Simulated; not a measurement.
Start of a relaxation of (Si,C) alloy cell CSi15 (diamond start), prepared with a machine-learned potential:

```yaml
crystal:
  lattice:
    - [0.00000, 5.31894, 5.31894]
    - [5.31894, 0.00000, 5.31894]
    - [5.31894, 5.31894, 0.00000]
  atoms:
    - { symbol: Si, position: [0.37196, 0.37601, 0.37601] }
    - { symbol: Si, position: [0.36082, 0.41755, 0.86082] }
    - { symbol: Si, position: [0.36082, 0.86082, 0.41755] }
    - { symbol: Si, position: [0.36082, 0.86082, 0.86082] }
    - { symbol: Si, position: [0.87601, 0.37601, 0.37601] }
    - { symbol: Si, position: [0.87601, 0.37601, 0.87196] }
    - { symbol: Si, position: [0.87601, 0.87196, 0.37601] }
    - { symbol: Si, position: [0.91755, 0.86082, 0.86082] }
    - { symbol: Si, position: [0.25307, 0.24693, 0.24693] }
    - { symbol: Si, position: [0.25307, 0.24693, 0.75307] }
    - { symbol: Si, position: [0.25307, 0.75307, 0.24693] }
    - { symbol: C, position: [0.25000, 0.75000, 0.75000] }
    - { symbol: Si, position: [0.75000, 0.25000, 0.25000] }
    - { symbol: Si, position: [0.74693, 0.24693, 0.75307] }
    - { symbol: Si, position: [0.74693, 0.75307, 0.24693] }
    - { symbol: Si, position: [0.74693, 0.75307, 0.75307] }
```

All values below come from r2SCAN (plane waves to 500 eV, PAW). No spin–orbit coupling. Its k-point mesh 4×4×4, Fermi–Dirac width 0.01 eV.

Held fixed: nothing of the cell; free forces relaxed under 0.03 eV/Å.

What does it relax into, and how much energy is released?

The energy falls by 0.060 eV, and the end has space group F-43m, which the start had and the run cannot lower.

```yaml
crystal:
  lattice:
    - [0.00000, 5.31494, 5.31494]
    - [5.31494, 0.00000, 5.31494]
    - [5.31494, 5.31494, 0.00000]
  atoms:
    - { symbol: Si, position: [0.37330, 0.37557, 0.37557] }
    - { symbol: Si, position: [0.36230, 0.41310, 0.86230] }
    - { symbol: Si, position: [0.36230, 0.86230, 0.41310] }
    - { symbol: Si, position: [0.36230, 0.86230, 0.86230] }
    - { symbol: Si, position: [0.87557, 0.37557, 0.37557] }
    - { symbol: Si, position: [0.87557, 0.37557, 0.87330] }
    - { symbol: Si, position: [0.87557, 0.87330, 0.37557] }
    - { symbol: Si, position: [0.91310, 0.86230, 0.86230] }
    - { symbol: Si, position: [0.25064, 0.24936, 0.24936] }
    - { symbol: Si, position: [0.25064, 0.24936, 0.75064] }
    - { symbol: Si, position: [0.25064, 0.75064, 0.24936] }
    - { symbol: C, position: [0.25000, 0.75000, 0.75000] }
    - { symbol: Si, position: [0.75000, 0.25000, 0.25000] }
    - { symbol: Si, position: [0.74936, 0.24936, 0.75064] }
    - { symbol: Si, position: [0.74936, 0.75064, 0.24936] }
    - { symbol: Si, position: [0.74936, 0.75064, 0.75064] }
```
